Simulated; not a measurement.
One pseudomorphic plane of X on fcc Cu (100), continuing the host's stacking (six planes of the host, 1x1 cell of 6.59 Å², clean work function 4.53 eV). ΔE counts an X atom from its bulk element. E_seg is the energy of the plane on top less that of the same plane lying second, under one plane of the host, at equal numbers of atoms (made equal with bulk Cu); a negative value keeps X outside. χ is Pauling's electronegativity. These are constructed structures, held to the host's lattice; rows with a moment ran spin-polarised from parallel moments in the plane, the only order that a 1x1 cell holds, and a change of moment is part of their E_seg. Cr lost its starting moment and ended non-magnetic, so its row describes a non-magnetic plane; opposite moments on neighbouring Cr atoms, which may lie lower, were not tried. Rows marked – ran without spin, though stretched planes of other d metals may be magnetic.

The numbers are results of PBE (plane waves to 420 eV, PAW), not measurements.

```json
[
 {"X": "Mg", "χ": "1.31", "ΔE (eV)": "0.12", "Δφ (eV)": "-0.48", "E_seg (eV)": "-0.14", "moment of the cell, X on top / second (μB)": "–"},
 {"X": "Al", "χ": "1.61", "ΔE (eV)": "-0.14", "Δφ (eV)": "-0.05", "E_seg (eV)": "0.13", "moment of the cell, X on top / second (μB)": "–"},
 {"X": "Zn", "χ": "1.65", "ΔE (eV)": "-0.31", "Δφ (eV)": "-0.19", "E_seg (eV)": "-0.19", "moment of the cell, X on top / second (μB)": "–"},
 {"X": "Cr", "χ": "1.66", "ΔE (eV)": "1.34", "Δφ (eV)": "?", "E_seg (eV)": "0.48", "moment of the cell, X on top / second (μB)": "0.0 / 0.0"},
 {"X": "In", "χ": "1.78", "ΔE (eV)": "0.66", "Δφ (eV)": "-0.62", "E_seg (eV)": "-0.66", "moment of the cell, X on top / second (μB)": "–"},
 {"X": "Ga", "χ": "1.81", "ΔE (eV)": "-0.32", "Δφ (eV)": "-0.08", "E_seg (eV)": "-0.34", "moment of the cell, X on top / second (μB)": "–"},
 {"X": "Fe", "χ": "1.83", "ΔE (eV)": "0.65", "Δφ (eV)": "-0.02", "E_seg (eV)": "0.30", "moment of the cell, X on top / second (μB)": "2.9 / 2.8"},
 {"X": "Si", "χ": "1.90", "ΔE (eV)": "-0.14", "Δφ (eV)": "0.27", "E_seg (eV)": "-0.34", "moment of the cell, X on top / second (μB)": "–"},
 {"X": "Re", "χ": "1.90", "ΔE (eV)": "1.23", "Δφ (eV)": "0.87", "E_seg (eV)": "0.38", "moment of the cell, X on top / second (μB)": "–"},
 {"X": "Os", "χ": "2.20", "ΔE (eV)": "1.39", "Δφ (eV)": "1.02", "E_seg (eV)": "0.30", "moment of the cell, X on top / second (μB)": "–"},
 {"X": "Pd", "χ": "2.20", "ΔE (eV)": "-0.07", "Δφ (eV)": "0.59", "E_seg (eV)": "-0.02", "moment of the cell, X on top / second (μB)": "–"},
 {"X": "Ru", "χ": "2.20", "ΔE (eV)": "1.00", "Δφ (eV)": "0.68", "E_seg (eV)": "0.24", "moment of the cell, X on top / second (μB)": "–"},
 {"X": "Pt", "χ": "2.28", "ΔE (eV)": "0.00", "Δφ (eV)": "1.09", "E_seg (eV)": "0.01", "moment of the cell, X on top / second (μB)": "–"},
 {"X": "Rh", "χ": "2.28", "ΔE (eV)": "0.49", "Δφ (eV)": "0.69", "E_seg (eV)": "0.19", "moment of the cell, X on top / second (μB)": "–"}
]
```

Fit a straight line of Δφ against χ to the other rows and predict the withheld value for Cr.

Least squares gives Δφ = -2.78 + (1.60) × χ, with a root-mean-square miss of 0.30 eV. For Cr, χ = 1.66 gives -0.12 eV; the run gave 0.51 eV for the non-magnetic plane, 0.63 eV away, 2.1 times that miss. A magnetic Cr plane may have another work function. Of the pairs tried (Δφ and E_seg against χ, E_seg against ΔE) this one correlates best on the rows given.

Work function. Over these 14 rows Δφ correlates with χ at r = 0.79. It runs from -0.62 eV (In) to 1.09 eV (Pt), that is from 3.91 to 5.62 eV in all.

Place. E_seg is below −0.05 eV, so that the full plane is lower on top, for Mg, Zn, In, Ga, Si; above 0.05 eV, so that it is lower under one plane of the host, for Al, Cr, Fe, Re, Os, Ru, Rh.

ΔE is negative for Al, Zn, Ga, Si, Pd: there the strained plane on this host is lower than the bare face and X's own bulk. Alloying within the plane, relief of strain and larger cells were not tried.

Left out: 7 runs of this family that did not converge or found no flat vacuum level.
